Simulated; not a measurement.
Cost and result by functional for the surface energy, mean of two unlike faces, of the (100) surface of tetragonal BaTiO3 in its 1x1 cell (cut with top plane Ba + O, bottom plane 2 O + Ti), relaxed from an ideal cut (the real face may reconstruct), with unlike faces, outermost plane spacing 1.99 Å in the ideal cut, in the program (plane waves, PAW). Single points on the PBE structure, on one kind of machine; costs are rough ratios of the slab run's core time (references not counted) to the cheapest single point. Differences are taken against HSE06 for comparison alone: no measured value is at hand, so the table doesn't rank accuracy. HSE06 ran on a coarser k-mesh, which lowers its cost and may carry part of its shift.

Set-up: 20 atoms, Ba4O12Ti4, 14.0 Å thick at the start; mesh 7x6x1; 0.025 eV smearing; dipole correction on; all atoms relaxed; start symmetry kept, larger cells not searched; no spin, no spin-orbit, no U. These notes are the PBE run's.

```json
[
 {"functional": "RPBE", "relative cost": "1", "surface energy, mean of two unlike faces, (J/m²)": "0.71", "less HSE06 (J/m²)": "-0.32"},
 {"functional": "LDA", "relative cost": "1", "surface energy, mean of two unlike faces, (J/m²)": "1.26", "less HSE06 (J/m²)": "0.24"},
 {"functional": "PBEsol", "relative cost": "1", "surface energy, mean of two unlike faces, (J/m²)": "1.08", "less HSE06 (J/m²)": "0.05"},
 {"functional": "HSE06", "relative cost": "10", "surface energy, mean of two unlike faces, (J/m²)": "1.02", "less HSE06 (J/m²)": "0.00"},
 {"functional": "PBE (the relaxed run's value)", "relative cost": "–", "surface energy, mean of two unlike faces, (J/m²)": "0.91", "less HSE06 (J/m²)": "-0.12"}
]
```

The values span 0.55 J/m², while the single points' costs differ by a factor of roughly 10. Differences are of unrounded values.

The program is a quantum-chemistry and plane-wave code.
